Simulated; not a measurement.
Consider CsPbBr3 in the cubic perovskite structure (space group Pm-3m, No. 221; a = 6.003 Å). Axes: x, y, z lie along the cube axes.

Method: PBE, without spin-orbit coupling.

Before the change:

| Item | Result |
|---|---|
| Band gap | 1.78 eV |
| Shortest interatomic distance | 3.001 Å |

Perturbation: tensor shear ε_yz = −2.76 % (engineering shear γ = -0.0552); the atoms relax in the strained cell.

**Question.** Estimate the effect on the stress, band gap, energy relative to the base and shortest interatomic distance.

**Answer.** The stress (xx, yy, zz, yz, xz, xy; compression positive) is (0.01, 0.01, 0.01, 0.24, 0.00, 0.00) GPa; the band gap decreases by 0.075 eV to 1.71 eV; the energy grows by 1.8 meV/atom; the shortest interatomic distance is still 3.001 Å.

With Pb present, leaving out spin-orbit coupling can change the band edges. No phonon test of stability was made. Many cubic perovskites are stable only at high temperature; tilts and polar distortions were not tested. This is not the structure that CsPbBr3 has at room temperature and ambient pressure.
